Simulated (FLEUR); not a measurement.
# Several settings converged on CdTe (R3m, 2 atoms in the cell)

```
CdTe
1.0
    0.00000     3.24972     3.24972
    3.24972     0.00000     3.24972
    3.24972     3.24972     0.00000
Cd Te
1 1
Direct
  0.00444   0.00444   0.00444
  0.25000   0.25000   0.25000
```

Base method: PBE, all-electron FLAPW (FLEUR), scalar-relativistic valence in FLEUR.

Base settings: Kmax = 4.5 1/bohr; GmaxXC = 22.5 1/bohr; xcFunctional = pbe; jspins = 1; l_soc = F; mode = hist; fermiSmearingEnergy = 0.00183747 Htr; mesh (inpgen div1-3) = 3 3 3; inpgen gamma flag = false; Gmax = 22.5 1/bohr.

Core times come from one kind of shared machine, to one figure; runs under 30 s give none.

**The k-point mesh**

Moved along: kpt_gamma.

Only quantities that move along the ladder and can be compared are tabulated.

| kpt_div | free energy less the last step's (meV/atom) | gap on the mesh (eV) |
|---|---|---|
| 2 2 2 | 627.16 | 0.596 |
| 3 3 3 | 123.30 | 0.687 |
| 5 5 5 | 9.20 | 0.720 |
| 6 6 6 | 3.11 | 0.723 |
| 8 8 8 | 0.47 | 0.724 |
| 10 10 10 | 0.10 | 0.725 |
| 13 13 13 | 0.00 | 0.725 |

Coarsest kpt_div that holds the free energy within 2 meV/atom of the last step, with all finer ones: 8 8 8; the step before is off by 3.1 meV/atom.

**Shifted k-point meshes**

Only quantities that move along the ladder and can be compared are tabulated.

| kpt_div | free energy less the last step's (meV/atom) | largest difference of a force vector from the last step's (eV/Å) | core time / last (rough) |
|---|---|---|---|
| 2 2 2 | 15.97 | 0.503 | 0.1 |
| 4 4 4 | -0.47 | 0.030 | 0.3 |
| 6 6 6 | -0.07 | 0.008 | 0.5 |
| 8 8 8 | 0.00 | 0.000 | 1 |

Coarsest kpt_div that holds the free energy within 1 meV/atom of the last step, with all finer ones: 4 4 4, at about 0.3 of the last step's time; the step before is off by 16 meV/atom.

Coarsest kpt_div that holds the forces within 0.02 eV/Å of the last step, with all finer ones: 6 6 6; the step before is off by 0.030 eV/Å.

**The width of Fermi-Dirac smearing**

The mesh stays at the base's, so the ladder's end is converged at best in this setting alone.

Only quantities that move along the ladder and can be compared are tabulated.

```tsv
fermiSmearingEnergy	free energy less the last step's (meV/atom)	largest difference of a force vector from the last step's (eV/Å)
0.0367493 Htr	-509.50	0.022
0.0183747 Htr	-69.52	0.007
0.00734986 Htr	-4.50	0.000
0.00367493 Htr	-0.37	0.000
0.00073499 Htr	0.00	0.000
```

Widest fermiSmearingEnergy that holds the free energy within 2 meV/atom of the last step, with all finer ones: 0.00367493 Htr; the step before is off by 4.5 meV/atom.

Widest fermiSmearingEnergy that holds the forces within 0.005 eV/Å of the last step, with all finer ones: 0.00734986 Htr; the step before is off by 0.007 eV/Å.

On the base run: the starting cell has typed, rounded lattice constants, without a prior relaxation at this level. Its lattice was rescaled by up to half a per cent. One atom was moved a little off its site on purpose. Spin-orbit coupling is off. Values depend on the basis (sphere radii, cutoffs, local orbitals), which need not be converged.
